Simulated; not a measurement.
**Response to strain in CoAs3**

Base system: CoAs3 (space group Im-3, No. 204; a = 8.1506 Å; non-magnetic). Axes: x, y, z lie along the cube axes.

Strains are applied to the cell and any free atomic positions relax; under biaxial strain the out-of-plane vector relaxes too.

Method: PBEsol (PAW; 420 eV plane waves; no spin-orbit coupling).

Candidates:
(a) biaxial strain −1.27 %, plane normal [110], relaxed out of plane
(b) isotropic strain +2.11 %
(c) biaxial strain −1.99 %, plane normal [111], relaxed out of plane

Notes on the quantities. energy relative to the base: free energy F.

**Question.** Order them by energy relative to the base, lowest first.

**Answer.** (a) biaxial strain −1.27 %, plane normal [110], relaxed out of plane (+4.9 meV/atom), (c) biaxial strain −1.99 %, plane normal [111], relaxed out of plane (+12 meV/atom), (b) isotropic strain +2.11 % (+25 meV/atom)

Stability against distortions was not tested. Seeded moments were not kept for the base. All final runs are without spin polarisation.
